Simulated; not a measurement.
# F on the 1x1 (111) surface of fcc Ni, ferromagnetic, one in a 2x1 cell, started at the site 'hollow Ni-Ni-Ni over Ni at depth 4.0 Å'

Level of theory: PBE (plane waves to 420 eV, PAW).

Slab: 9 atoms, 6.0 Å thick at the start under the adsorbate (thin: gaps and levels are the slab's own); k 7x14x1, smearing 0.1 eV, dipole-corrected; 4 atoms held, the rest relaxed; symmetry of the start imposed; spin-polarised, no spin-orbit, no U, no dispersion correction. At the end it is bonded to 3 Ni. In PBE it is, or lies within 0.03 eV of, the lowest of the starts that converged.

```yaml
adsorption energy against ½ F2(g): -2.60 eV
work_function_of_the_top_face: 6.46 eV
change_of_the_work_function: 1.38 eV
change_of_the_step_from_the_bottom_to_the_top_vacuum_level_against_the_clean_slab: 1.39 eV
energy_released_by_relaxation: 0.42 eV
height of the binding atom over the mean of the host atoms within 0.3 Å of the top one: 1.403 Å
magnetic_moment_of_the_cell: 5.76 μB
nearest_host_atoms_of_the_binding_atom: one Ni at 1.95 Å, two Ni at 2.06 Å
largest_move_of_a_host_atom: 0.08 Å
cost: about 13 core-minutes (a rough figure)
```

A negative adsorption energy means that the adsorbate is more stable on the surface than in its reference.
